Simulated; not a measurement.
A computed series for Ce: response to strain

Take Ce in the fcc (Cu type) structure (space group Fm-3m, No. 225; a = 4.590 Å; relaxed with 0.1 eV smearing) as the base.

Strains are applied to the cell and any free atomic positions relax.

Calculations: PBEsol (PAW, no SOC), earlier PAW set.

```
isotropic strain (%)  pressure (GPa)
--------------------  --------------
-4.66                            9.5
-1.95                              ?
-0.61                            0.9
0                                0.0
0.86                            -1.1
```

Problem. Fit P = P₀ − Bδ + Cδ² with δ = (1 + ε)³ − 1 to the rows shown and predict the withheld row.

Solution. Least squares on the printed values gives P₀ = 0.0 GPa, B = 46.7 GPa, C = 184 GPa (largest residual 0.0 GPa); this predicts 3.3 GPa, and the run gives 3.2 GPa, in agreement.

The 4f electrons are in the valence with no U and their state was not checked, so volumes and moments can be off. No phonon test of stability was made. Starting moments died away, wholly or in part, for the base; another magnetic solution may exist. The final runs are not spin-polarised.
